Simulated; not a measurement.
Structures of equal composition on the (100) surface of rock-salt TiC: Zr on all Ti sites of the second plane; Zr on all Ti sites of the top plane. The slabs share one bottom face, and each structure is named by its start. These are constructed structures in small cells; real faces may alloy, dewet or reconstruct in larger ones, and not all known structures of the face are among them. Slabs of about 10 Å with all that they carry, Fermi-Dirac smearing of 0.1 eV. Bottom of the slabs: a bare face, its two planes held. Relaxed from the named starts with such symmetry as they have, on meshes of like density; energies extrapolated to zero smearing; no spin-orbit coupling, no U. Spin-polarised runs, if any, are marked in brackets, and their order is one that fits the cell; the others ran without spin.

Host crystal: rock-salt TiC, a metal or without a clear band gap (PBE).

Level of theory: r2SCAN, at the PBE geometry (plane waves to 500 eV, PAW).

Question: Rank these by energy per 1x1 cell (lowest first), as r2SCAN, at the PBE geometry gives it.

Answer: Zr on all Ti sites of the top plane (0.000 eV), Zr on all Ti sites of the second plane (0.320 eV)
